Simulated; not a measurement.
The reference is MgAl2O4 in the spinel structure (space group Fd-3m, No. 227; a = 8.1687 Å). Axes: x, y, z lie along the cube axes.

(Cell as relaxed with PBE.)

Levels (PAW): PBE (420 eV, scalar-relativistic without spin-orbit coupling); PBEsol (420 eV, scalar-relativistic without spin-orbit coupling).

Each level relaxes its own structure.

| base | PBE | PBEsol |
|---|---|---|
| volume per atom | 9.73 Å³ | 9.51 Å³ |
| lattice parameter a | 15.437 bohr | 15.318 bohr |
| band gap | 5.12 eV | 5.21 eV |

Perturbation: compressive biaxial strain of 0.52 % in the plane normal to [110], as in epitaxy on a mismatched substrate; the out-of-plane cell vector and the atoms relax.

| quantity | PBE | PBEsol |
|---|---|---|
| energy relative to the base (free energy F) | +0.7 meV/atom | … |
| smallest direct gap | 5.17 eV | … |
| out-of-plane strain | +0.31 % | … |

Q: What does PBEsol give?

A: 
- energy relative to the base (free energy F), PBEsol: +0.7 meV/atom
- smallest direct gap, PBEsol: 5.25 eV
- out-of-plane strain, PBEsol: +0.33 %

PBE's smallest direct gap lies 0.08 eV below PBEsol's; the two agree on the energy relative to the base. Neither level is exact; PBEsol is the comparison here, not a measurement.

Stability against distortions was not tested.
